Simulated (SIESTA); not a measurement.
# Several settings converged on Pb (Fm-3m, 1 atom in the cell)

```yaml
crystal:
  lattice:
    - [0.00000, 2.46758, 2.46758]
    - [2.46758, 0.00000, 2.46758]
    - [2.46758, 2.46758, 0.00000]
  atoms:
    - { symbol: Pb, position: [0.00000, 0.00000, 0.00000] }
```

Base method: GGA PBE, numerical atomic orbitals DZP, PseudoDojo PBE standard norm-conserving potentials (rewritten from UPF to PSML) run with SIESTA.

Base settings: XC.functional = GGA; XC.authors = PBE; potentials = PseudoDojo PBE standard; PAO.BasisSize = DZP; PAO.EnergyShift = 0.005 Ry; MeshCutoff = 350 Ry; kgrid.MonkhorstPack = 4 4 4; OccupationFunction = MP; OccupationMPOrder = 0; ElectronicTemperature = 100 meV.

Core times come from one kind of shared machine, to one figure; runs under 30 s give none.

**The cutoff of the real-space grid**

The second cell is the first with its lattice scaled by 0.98.

The mesh stays at the base's, so the ladder's end is converged at best in this setting alone.

Only quantities that move along the ladder and can be compared are tabulated.

| MeshCutoff | free energy less the last step's (meV/atom) | energy of the compressed cell less the first (meV/atom) | pressure (GPa) |
|---|---|---|---|
| 122 Ry (136 Ry used) | -33.69 | 54.49 | 3.14 |
| 193 Ry (196 Ry used) | -12.38 | 52.18 | 3.03 |
| 280 Ry (306 Ry used) | -3.48 | 51.24 | 2.90 |
| 315 Ry (349 Ry used) | -2.30 | 50.06 | 2.89 |
| 420 Ry (441 Ry used) | -1.11 | 50.99 | 2.86 |
| 473 Ry (545 Ry used) | -0.54 | 50.98 | 2.87 |
| 612 Ry (784 Ry used) | -0.07 | 50.91 | 2.89 |
| 840 Ry (851 Ry used) | 0.00 | 50.92 | 2.87 |

Coarsest MeshCutoff that holds the energy of the compressed cell less the first within 1 meV/atom of the last step, with all finer ones: 280 Ry (306 Ry used); the step before is off by 1.3 meV/atom.

Coarsest MeshCutoff that holds the free energy within 1 meV/atom of the last step, with all finer ones: 473 Ry (545 Ry used); the step before is off by 1.1 meV/atom.

Coarsest MeshCutoff that holds the pressure within 0.1 GPa of the last step, with all finer ones: 280 Ry (306 Ry used); the step before is off by 0.16 GPa.

The energy difference between the two cells stays within 1 meV/atom of the last step's from 280 Ry on, the total only from 473 Ry on: much of the error is common to both cells and cancels.

**The cutoff for other potential files**

Level: DFT, GGA PBE, numerical atomic orbitals DZP, PseudoDojo PBE stringent norm-conserving potentials (rewritten from UPF to PSML).

In this ladder: pseudopotentials = PseudoDojo PBE stringent.

The second cell is the first with its lattice scaled by 0.98.

The mesh stays at the base's, so the ladder's end is converged at best in this setting alone.

Only quantities that move along the ladder and can be compared are tabulated.

| MeshCutoff | free energy less the last step's (meV/atom) | energy of the compressed cell less the first (meV/atom) | pressure (GPa) |
|---|---|---|---|
| 193 Ry (196 Ry used) | -12.68 | -17.79 | -2.34 |
| 298 Ry (306 Ry used) | -3.02 | -17.28 | -2.06 |
| 420 Ry (441 Ry used) | -0.87 | -16.46 | -2.04 |
| 525 Ry (545 Ry used) | -0.41 | -17.24 | -2.31 |
| 700 Ry (784 Ry used) | 0.00 | -16.91 | -2.23 |

Coarsest MeshCutoff that holds the free energy within 2 meV/atom of the last step, with all finer ones: 420 Ry (441 Ry used); the step before is off by 3.0 meV/atom.

Coarsest MeshCutoff that holds the pressure within 0.1 GPa: not settled: the last two steps still differ by 0.08 GPa, over half the tolerance, so the ladder does not show it.

Coarsest MeshCutoff that holds the energy of the compressed cell less the first within 0.5 meV/atom: not settled: the last two steps still differ by 0.33 meV/atom, over half the tolerance, so the ladder does not show it.

The energy difference between the two cells stays within 1 meV/atom of the last step's from 193 Ry on, the total only from 420 Ry on: much of the error is common to both cells and cancels.

The two sets of potentials, each with its own DZP orbitals, disagree far more than any step in cutoff: at the last steps the pressure of the same cell is -2.23 GPa here and 2.87 GPa with the standard files, and compression lowers the energy here but raises it there. A finer grid doesn't mend this. The ladder shows convergence with the cutoff alone, and its pressures and energy differences are not to be taken as properties of Pb.

**The relaxed cell against the cutoff**

In this ladder: MD.TypeOfRun = CG; MD.Steps = 40; MD.MaxForceTol = 0.02 eV/Ang; MD.VariableCell = true; MD.MaxStressTol = 0.05 GPa.

The mesh stays at the base's, so the ladder's end is converged at best in this setting alone.

Only quantities that move along the ladder and can be compared are tabulated.

| MeshCutoff | relaxed volume (Å³/atom) | relaxation steps | core time / last (rough) |
|---|---|---|---|
| 175 Ry (259 Ry used) | 32.183 | 12 | 0.7 |
| 245 Ry (294 Ry used) | 31.912 | 4 | – |
| 298 Ry (335 Ry used) | 31.891 | 4 | – |
| 420 Ry (424 Ry used) | 31.856 | 4 | 0.5 |
| 700 Ry (754 Ry used) | 31.857 | 4 | 1 |

Coarsest MeshCutoff that holds the relaxed volume within 0.159 Å³/atom of the last step, with all finer ones: 245 Ry (294 Ry used); the step before is off by 0.33 Å³/atom.

At the lowest cutoff the cell relaxes to a volume 1.0 % larger than at the highest.

On the base run: the starting cell has typed, rounded lattice constants, without a prior relaxation at this level. Its lattice was rescaled by up to half a per cent. Values carry the incompleteness of an atom-centred basis. Without a gap this mesh is coarse (it stands for a supercell whose shortest vector is 14 Å).

Left out of this page: 10 runs of the series outside the window shown, repeating another row's setting, or not comparable.
